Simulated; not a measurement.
Relaxation of cell and atoms of NiI₂ (R-3m, 3 atoms in the cell) at several settings

```
CELL_PARAMETERS angstrom
      1.98679     1.14707     7.04102
     -1.98679     1.14707     7.04102
      0.00000    -2.29415     7.04102
ATOMIC_POSITIONS crystal
  Ni 0.00000 0.00000 0.00000
  I  0.26046 0.26046 0.26046
  I  0.73954 0.73954 0.73954
```
Moments meant for the start (each program seeds them in its own way; μB, in the order of the atoms Ni I I): 2.0 0.0 0.0.

Base: PBEsol, default PAW files made with PBE. Its settings: basis.ecutwfc = 30.9 Ry; kpoints.mp_grid.grid = 9 9 9; hamiltonian.xc = pbesol; hamiltonian.pseudopotentials = {kind: paw} (the program's default PAW files); magnetization.spin_polarized = true; scf.occupations.method = methfessel_paxton; scf.occupations.width = 0.0147 Ry. Starting volume 32.09 Å³ per atom.

Each line gives the change from the base single point and the result:

- relax: default → cell and atoms; relax.cell.p_target: default → 5 GPa: pressure 4.99 GPa; largest force (vector length) 0.006 eV/Å; final cell a = b = c = 6.1978 Å, α = β = γ = 34.97°; final volume per atom 23.27 Å³; relaxation steps 8; free energy against the base single point 30.1 meV/atom.
- hamiltonian.dispersion: default → d3bj; relax: default → cell and atoms [DFT, PBEsol-D3BJ, plane waves, default PAW files made with PBE]: pressure -0.02 GPa; final cell a = b = c = 6.4317 Å, α = β = γ = 34.25°; final volume per atom 25.05 Å³; relaxation steps 8.

The starting cell comes from a database of computed structures (which also holds hypothetical and non-ambient phases and stackings), without a prior relaxation at this level. Its lattice was rescaled by a random factor within 2.5 % of one. With one magnetic atom in the cell only a parallel order is possible. The moment is 2.01 μB per cell in the base single point, but only 1.04 μB in the cell relaxed at 5 GPa and 1.55 μB in the one relaxed with D3(BJ). Both relaxed cells are thus metals with a partly quenched moment, whereas real NiI₂ at ambient pressure is a magnetic insulator, and their volumes belong to that state. Other magnetic states weren't compared. The program's pressure includes its estimate of the finite-basis (Pulay) stress.

Left out of this page: 1 run of the series stopped by limits of time or memory.

Keys are those of the program.
